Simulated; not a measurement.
Take Pd in the fcc (Cu type) structure (space group Fm-3m, No. 225; a = 3.945 Å; relaxed with 0.1 eV smearing) as the base. Axes: x, y, z lie along the cube axes.

Method: PBE (PAW; 420 eV plane waves; scalar-relativistic without spin-orbit coupling).

For the base:

```
Property  Value
--------  -----
Band gap   zero
```

Perturbation: the cell is stretched by 2.00 % along z with no lateral relaxation, atoms relaxed at fixed cell.

Q: How does this affect the energy relative to the base, stress and band gap?

A: The energy goes up by 3.7 meV/atom; the stress (xx, yy, zz, yz, xz, xy; compression positive) is (-2.8, -2.8, -3.8, 0.0, 0.0, 0.0) GPa; the band gap remains zero.

The cells carry an imposed strain or load. No phonon test of stability was made. The final runs are not spin-polarised. Pd lies near a magnetic instability that expansion can trigger; it was not tested.
